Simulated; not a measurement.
# metastable polar orthorhombic ZrO2: the defect N on the O site + N on the O site (second shell) + O vacancy

Calculation: PBE, PAW (plane waves to 420 eV). Cell and caveats: 96-site cell; 2×2×2 shifted k-points; start: the O(1) site; O(1) 2.74 Å away; O(2) 2.56 Å away; finite-size errors of tenths of an eV; relaxed from one start, so a lower configuration may exist; flagged in the runs: a host whose relaxation on this sampling wasn't shown to rest.

Neighbours after relaxation, in Å: of the emptied site: O 2.28, Zr 2.29, N 2.34, Zr 2.38, Zr 2.46, Zr 2.49, O 2.50, O 2.58 (the shell may go on); of the N atom: Zr 2.06, Zr 2.10, Zr 2.12; of the N atom: Zr 1.97, Zr 2.06, Zr 2.07, O 2.56.

Formation energies E_f are those of the neutral cell. Chemical conditions: Zr-rich (Δμ(O) = -5.09 eV, Δμ(N) = -3.46 eV, bounded by rock-salt ZrN; only phases computed here count, gases as isolated molecules at 0 K). Reference phases: N: N2 molecule in a box, O: O2 molecule in a box.

The name describes the start; the neighbours show where the atoms ended.

| charge | moment (μB) | point group | largest move off a lattice site (Å) | E_f, Zr-rich (eV) |
|---|---|---|---|---|
| 0 | not spin-polarised | C1 | 0.33 | 4.18 |

Point groups are those of the whole cell at tolerances of 0.03 and 0.1 Å ("near" where only the looser one holds); none is given for unsettled states.

Flagged in the runs: a host whose relaxation on this sampling wasn't shown to rest.

All states together cost about 40 core-minutes (a rough figure).
